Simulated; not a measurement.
Consider ZnCu$_{2}$GeS$_{4}$ (space group I-4, No. 82; a = 5.3598 Å, c = 10.6502 Å).

Calculations: PBE (PAW; 420 eV plane waves; spin-orbit coupling left out).

One change was made to it. Results:

| quantity | base | after |
|---|---|---|
| band gap | 0.47 eV | zero |
| shortest interatomic distance | 2.290 Å | 2.317 Å |
| c/a ratio | 1.987 | 2.000 |

Problem. Name the change that was made.
A) S → O
B) Ge → Sn
C) Cu → Mn

Solution. B, Ge → Sn. For comparison, the band gap in the other runs: Cu → Mn gives 0.82 eV; S → O gives zero.

Stability against distortions was not tested. ZnCu2GeO4 and Mn2ZnGeS4 are hypothetical phases in this structure. In Mn2ZnGeS4 the two Mn moments of the cell are antiparallel, about 3.8 μB each; another magnetic solution may exist. No Hubbard U is applied, so its gap and moments can be off. Spin-polarised in the final run: Mn2ZnGeS4; the other runs are not. Gaps under 0.05 eV, about the width of the smearing, are given as zero. The zero or small gap of ZnCu2SnS4 and ZnCu2GeO4 can change with the level of theory: PBE underestimates gaps, and real ZnCu2SnS4 is a semiconductor.
